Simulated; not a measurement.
Consider a (001) superlattice of 6 layers of CdS and 6 of CdSe (both in the rock salt type), in-plane lattice that of CdSe; the cell holds Cd12S6Se6 (CdS and CdSe held in this type, which need not be the stable form).

The numbers are results of PBE (plane waves to 420 eV, PAW), not measurements. Scalar-relativistic, without spin–orbit coupling; PBE gaps are too small against experiment. Its k-point mesh 8×8×1, Fermi–Dirac width 0.01 eV.

Task: Predict its period and gap.

Result: 
| Quantity | Result |
|---|---|
| period | 33.18 Å |
| in-plane lattice vector | 4.056 Å |
| strain of bulk CdS held on this lattice, in plane and along the normal | +4.39 %, then -3.25 % |
| PBE gap of the superlattice over the mesh and listed points off it | closed, bands overlapping by 0.3 eV |
